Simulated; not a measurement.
**Effect of uniaxial strain ε_zz = +1.50 % on KF**

Base system: KF in the rock salt structure (space group Fm-3m, No. 225; a = 5.421 Å). Axes: x, y, z lie along the cube axes.

It is then changed as follows: the cell is stretched by 1.50 % along z with no lateral relaxation, atoms relaxed at fixed cell.

All numbers come from PBE (plane waves to 420 eV, PAW, no spin-orbit coupling). Settings: 11×11×11 k-points, 0.05 eV Fermi–Dirac smearing.

- Volume per atom = 20.21 Å³ (base 19.91 Å³)
- Space group = I4/mmm (No. 139) (base Fm-3m (No. 225))
- Shortest interatomic distance = 5.122 bohr (base 5.122 bohr)
- Energy relative to the base (free energy F) = +0.8 meV/atom
- Band gap = 5.88 eV (base 5.96 eV)
- Gap character = direct at Γ (base direct at Γ)
- Electron mass = 0.55 mₑ (at Γ) (base 0.55 mₑ (at Γ))
- Valence-band top at Γ (three highest levels, from the VBM) = 0.00, 0.00, -0.02 eV (base 0.00, 0.00, 0.00 eV)
- Stress (xx, yy, zz, yz, xz, xy; compression positive) = (-0.20, -0.20, -0.79, 0.00, 0.00, 0.00) GPa

Final structure:

```
CELL_PARAMETERS angstrom
      0.00000     2.71037     2.75103
      2.71037     0.00000     2.75103
      2.71037     2.71037     0.00000
ATOMIC_POSITIONS crystal
  K  0.00000 0.00000 0.00000
  F  0.50000 0.50000 0.50000
```

Effective masses come from finite differences of ±0.01 Å⁻¹. Stability against distortions was not tested. k-point labels follow each cell's own Brillouin zone.

The program is a code for electronic structure.
